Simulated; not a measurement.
Consider a (11-20) superlattice of 3 layers of AlN and 5 of GaN (both in the wurtzite type), in-plane lattice that of AlN; the cell holds Al6N16Ga10.

Calculation: PBE (plane waves to 420 eV, PAW). No spin–orbit coupling; PBE gaps are too small against experiment. Its k-point mesh 5×5×2, Fermi–Dirac width 0.01 eV.

Task: Predict its period and gap.

Result: 
* **period**: 12.93 Å
* **in-plane lattice vector**: 5.422 Å
* **strain of bulk GaN held on this lattice, in plane and along the normal**: -2.73 and -4.30 %, then +2.47 %
* **PBE gap of the superlattice over the mesh and listed points off it**: 2.51 eV
